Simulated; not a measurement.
Base system: Ti in the hcp (Mg type) structure (space group P6_3/mmc, No. 194; a = 2.940 Å, c = 4.654 Å; relaxed with 0.1 eV smearing). Axes: x lies along a and z along c of the hexagonal cell.

The values are results of PBE (PAW, no spin-orbit coupling), not measurements.

One change was made to it. Results:

```tsv
quantity	base	after
pressure (mean of the normal stresses, compression positive)	0.0 GPa	-2.4 GPa
energy relative to the base (free energy F)	0 meV/atom	+3.1 meV/atom
```

**Question.** What was done to the base?
A) uniaxial strain ε_zz = +4.51 %
B) isotropic strain +0.76 %
C) uniaxial strain ε_xx = +4.31 %
D) uniaxial strain ε_yy = −1.14 %

**Answer.** B, isotropic strain +0.76 %. For comparison, the energy relative to the base in the other runs: uniaxial strain ε_zz = +4.51 % gives +19 meV/atom; uniaxial strain ε_xx = +4.31 % gives +15 meV/atom; uniaxial strain ε_yy = −1.14 % gives +1.2 meV/atom.

Whether these cells are dynamically stable was not tested. All final runs are without spin polarisation.
